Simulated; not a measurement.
Unnamed-code run on LaP (I4mm, 2 atoms in the cell): self-consistent single point.

Method of the run: LDA (PW92), default PAW files made with PBE (plane waves; the unnamed code).

The change in words: lattice scaled by 0.98; basis.ecutrho_ratio: default → 2. Reference geometry:
```
CELL_PARAMETERS angstrom
      0.00000     3.02415     3.02415
      3.02415     0.00000     3.02415
      3.02415     3.02415     0.00000
ATOMIC_POSITIONS crystal
  La 0.00827 0.00827 0.99173
  P  0.50000 0.50000 0.50000
```

Reference input (self-consistent single point, DFT, LDA (PW92), plane waves, default PAW files made with PBE): basis.ecutwfc = 420 eV; kpoints.mp_grid.grid = 9 9 9; hamiltonian.xc = lda; hamiltonian.pseudopotentials = {kind: paw} (the program's default PAW files); scf.occupations.method = fermi_dirac; scf.occupations.width = 0.1 eV. This run's input differs from it in these lines:

Unnamed-code input:
```diff
@@ -2,5 +2,5 @@
   lattice:
-    - [0.000000, 3.024150, 3.024150]
-    - [3.024150, 0.000000, 3.024150]
-    - [3.024150, 3.024150, 0.000000]
+    - [0.000000, 2.963667, 2.963667]
+    - [2.963667, 0.000000, 2.963667]
+    - [2.963667, 2.963667, 0.000000]
   atoms:
@@ -10,2 +10,3 @@
   ecutwfc: 420.0 eV
+  ecutrho_ratio: 2
 kpoints:
```

Output (repeated stretches shortened):

```
SCF iter   1: F=—  HF=-6805.213820 eV  |F-HF|=—  |Δ(HF+E_count)|=         —  Δρ=4.13e-3  dr2=7.01e-3  ethr=1.77e-3  ⟨swp⟩=4.9  Hψ=4789  notcnv=0
all-band conjugate gradients solve this SCF's bands
preconditioner: auto → Kerker (q_TF=auto, 2.241 Å⁻¹)
SCF iter   2: F=—  HF=-6805.211522 eV  |F-HF|=—  |Δ(HF+E_count)|=   2.30e-3  Δρ=2.24e-3  dr2=1.86e-3  ethr=4.38e-5  ⟨swp⟩=2.0  Hψ=2396  notcnv=0
SCF iter   3: F=—  HF=-6805.211201 eV  |F-HF|=—  |Δ(HF+E_count)|=   3.21e-4  Δρ=4.00e-4  dr2=9.24e-5  ethr=1.16e-5  ⟨swp⟩=2.6  Hψ=1304  notcnv=0
SCF iter   4: F=—  HF=-6805.211188 eV  |F-HF|=—  |Δ(HF+E_count)|=   1.28e-5  Δρ=7.32e-5  dr2=2.73e-6  ethr=5.77e-7  ⟨swp⟩=2.3  Hψ=1242  notcnv=0
SCF iter   5: F=—  HF=-6805.211189 eV  |F-HF|=—  |Δ(HF+E_count)|=   3.86e-7  Δρ=2.14e-5  dr2=3.52e-7  ethr=1.70e-8  ⟨swp⟩=2.3  Hψ=1534  notcnv=0
SCF iter   6: F=-6805.211189 eV  HF=-6805.211189 eV  |F-HF|=5.80e-9  |Δ(HF+E_count)|=   2.54e-8  Δρ=5.75e-6  dr2=2.67e-8  ethr=6.25e-10  ⟨swp⟩=7.9  Hψ=4916  notcnv=0
SCF 1 converged in 6 iterations: F = -6805.211189 eV  dr2 = 2.67e-8
Free energy (F): -6805.211189 eV
Internal energy: -6805.201067 eV  (E = F + TS)
E sigma→0 (E₀):  -6805.206128 eV
Entropy (-TS):   -0.010121 eV (-5.061 meV/atom)
Fermi energy:    9.393993 eV
--- Forces (eV/Å), atoms counted from 1 ---
  atom   1  La     0.00000000     0.00000000    -0.14819187
  atom   2  P     -0.00000000     0.00000000     0.14820561
--- Stress (GPa, compression-positive) ---
        0.418463       0.000000       0.000000
        0.000000       0.418463      -0.000000
        0.000000       0.000000       0.669947
  P = ⅓ Tr σ = 0.5023 GPa (5.023 kbar)
  The stress holds the Pulay correction, which leaves out the density cutoff's part. Without it, at fixed plane waves, as pw.x and ABINIT print it …
settings of this run that can trade accuracy for cost: basis.ecutrho_ratio < 4. Do not mix this run's numbers with those of runs without the same settings …
```

The run converged in 6 iterations. Against the reference run the free energy falls by 19.0 meV/atom, the pressure goes from -3.99 to 0.50 GPa and the largest force goes from 0.113 to 0.148 eV/Å. The full log also holds: “WARN basis.ecutrho_ratio = 2 (ecutrho = 840 eV) is below the records' recommended cutoff”.

The starting cell comes from a database of computed structures (which also holds hypothetical and non-ambient phases and stackings), without a prior relaxation at this level. Its lattice was rescaled by up to half a per cent. One atom was moved a little off its site on purpose. For this run, on top of that: lattice scaled by 0.98. The unnamed code's pressure includes its estimate of the finite-basis (Pulay) stress. The density cutoff of this run lies below the one recommended for these files; the plane-wave cutoff is that of the reference run.
